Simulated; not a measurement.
NH2 on the 1x1 (0001) surface of hexagonal WC (cut with top plane W), one in a 2x2 cell, energies for each (29.6 Å²). Energies are against NH3(g) − ½ H2(g), without zero-point or thermal terms; each row is named by its start.

Host crystal: hexagonal WC, a metal or without a clear band gap (PBE).

Computed with PBE (plane waves to 420 eV, PAW).

Slab: 31 atoms, 8.4 Å thick at the start under the adsorbate (thin: gaps and levels are the slab's own); k 6x6x1, smearing 0.1 eV, dipole-corrected; 12 atoms held, the rest relaxed; each run with such symmetry as its start has; spin where the adsorbate may keep a moment, no spin-orbit, no U, no dispersion correction.

A negative adsorption energy means that the adsorbate is more stable on the surface than in its reference. Starts that drift may end in the same place. Heights count from the host atoms within 0.3 Å of the top one.

```tsv
starting site	E_ads (eV)	height (Å)	nearest host atom (Å)	bonded to	Δ work function (eV)	lateral drift (Å)	moment (μB)
top W	-0.45	1.65	W 2.15	3 W	-1.40	1.4	0.0
over C at depth 1.4 Å	-0.92	1.49	W 2.14	3 W	-1.70	0.2	–
hollow W-W-W	-0.45	1.65	W 2.15	3 W	-1.40	0.3	–
bridge W-W (span 2.9 Å)	-0.92	1.48	W 2.14	3 W	-1.71	0.8	–
```
